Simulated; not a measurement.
Reference: Pt (Fm-3m), PBEsol, rigid bands (plane waves, PAW, scalar-relativistic); axes and stresses refer to this cell.

```yaml
crystal:
  lattice:
    - [0.00000, 1.95948, 1.95948]
    - [1.95948, 0.00000, 1.95948]
    - [1.95948, 1.95948, 0.00000]
  atoms:
    - { symbol: Pt, position: [0.00000, 0.00000, 0.00000] }
```

- Drude plasma energy: 8.9 eV
- root-mean-square Fermi velocity: 4.8 ×10⁵ m/s
- density of states at the Fermi level per atom: 2.0 states/eV

```
Change                                                        Drude plasma energy  root-mean-square Fermi velocity  density of states at the Fermi level per atom
------------------------------------------------------------  -------------------  -------------------------------  ---------------------------------------------
uniaxial stress along [111] of -1 GPa (compression positive)               8.9 eV                     4.8 ×10⁵ m/s                                  2.0 states/eV
uniaxial stress along [111] of 1 GPa (compression positive)                8.9 eV                     4.8 ×10⁵ m/s                                 1.99 states/eV
uniaxial stress along [111] of 2 GPa (compression positive)                     ?                                ?                                 1.96 states/eV
```

Question: Some entries are withheld; supply them.

Answer: 
- uniaxial stress along [111] of 2 GPa (compression positive), Drude plasma energy: 8.9 eV
- uniaxial stress along [111] of 2 GPa (compression positive), root-mean-square Fermi velocity: 4.8 ×10⁵ m/s

Metals at this level; values at 300 K, both spins, means over directions. As a rough test of the mesh, the Fermi surface's area from every second k point differs by up to 3 %. Spin-orbit coupling is left out unless a row names it. Stresses and pressures are the targets of the relaxation.  The structure type is held under load, also where the real crystal would transform.
